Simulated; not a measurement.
Base system: HfS3 (space group P2_1/m, No. 11; a cell from a computed database, its experimental status unchecked; layered, stacked along the Cartesian z axis).

```
CELL_PARAMETERS angstrom
      5.10338     0.00000     0.00000
      0.00000     3.59588     0.00000
     -1.16236     0.00000     8.91123
ATOMIC_POSITIONS crystal
  Hf 0.28505 0.75000 0.65474
  Hf 0.71495 0.25000 0.34526
  S  0.87677 0.75000 0.16989
  S  0.12323 0.25000 0.83011
  S  0.23767 0.25000 0.44668
  S  0.76233 0.75000 0.55332
  S  0.53021 0.25000 0.82767
  S  0.46979 0.75000 0.17233
```

Cartesian axes are those of the cell as printed.

The values are results of r2SCAN+rVV10 (PAW; 500 eV plane waves; no spin-orbit coupling), not measurements.

For the base:

| Quantity | Value |
|---|---|
| Valley order | B (0, 0, 1/2) 1.42 eV; Y₂ (1/2, 0, 0) 1.63 eV; A (1/2, 0, 1/2) 1.66 eV |

Perturbation: uniaxial strain ε_xx = −1.50 %, all other strain components held at zero, atoms relaxed at fixed cell.

Problem. Estimate the effect on the valley order, largest internal atomic displacement and stress.

Solution. The valley order (the lowest conduction-band minima on the path, energy above the VBM, named in the base's zone) changes from B (0, 0, 1/2) 1.42 eV; Y₂ (1/2, 0, 0) 1.63 eV; A (1/2, 0, 1/2) 1.66 eV to B (0, 0, 1/2) 1.38 eV; Y₂ (1/2, 0, 0) 1.55 eV; A (1/2, 0, 1/2) 1.57 eV; the largest internal atomic displacement is 0.019 Å; the stress (xx, yy, zz, yz, xz, xy; compression positive) amounts to (1.97, 0.37, 0.17, 0.00, -0.01, 0.00) GPa.

With Hf present, leaving out spin-orbit coupling can change the band edges. The levels and masses belong to the bands next to the band gap. Whether these cells are dynamically stable was not tested.
